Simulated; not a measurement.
Base system: Zr in the hcp (Mg type) structure (space group P6_3/mmc, No. 194; a = 3.2443 Å, c = 5.1580 Å; relaxed with 0.1 eV smearing). Axes: x lies along a and z along c of the hexagonal cell.

All numbers come from r2SCAN/PAW, scalar-relativistic without spin-orbit coupling.

Strains are applied to the cell and any free atomic positions relax.

One change was made to it. Results:

```tsv
quantity	base	after
pressure (mean of the normal stresses, compression positive)	0.0 GPa	1.0 GPa
energy relative to the base (free energy F)	0 meV/atom	+1.3 meV/atom
shortest interatomic distance	3.187 Å	3.167 Å
```

Question: Name the change that was made.
A. uniaxial strain ε_zz = −1.00 %
B. uniaxial strain ε_zz = −2.00 %
C. uniaxial strain ε_zz = −2.50 %

Answer: A, uniaxial strain ε_zz = −1.00 %. For comparison, the energy relative to the base in the other runs: uniaxial strain ε_zz = −2.00 % gives +5.2 meV/atom; uniaxial strain ε_zz = −2.50 % gives +8.1 meV/atom.

Whether these cells are dynamically stable was not tested. All final runs are without spin polarisation.
